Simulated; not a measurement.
## Cs2AgBiBr6: response to strain

The parent structure is Cs2AgBiBr6 (space group Fm-3m, No. 225; a = 11.479 Å). Axes: x, y, z lie along the cube axes.

Strains are applied to the cell and any free atomic positions relax; under biaxial strain the out-of-plane vector relaxes too.

Level of theory: PBE (PAW, no spin-orbit coupling).

Candidates:
(a) biaxial strain +1.25 %, plane normal [111], relaxed out of plane
(b) biaxial strain +2.50 %, plane normal [111], relaxed out of plane
(c) biaxial strain +0.63 %, plane normal [111], relaxed out of plane

**Question.** Order them by out-of-plane strain, lowest first.

**Answer.** (b) biaxial strain +2.50 %, plane normal [111], relaxed out of plane (-2.67 %), (a) biaxial strain +1.25 %, plane normal [111], relaxed out of plane (-1.39 %), (c) biaxial strain +0.63 %, plane normal [111], relaxed out of plane (-0.73 %)

No phonon test of stability was made.
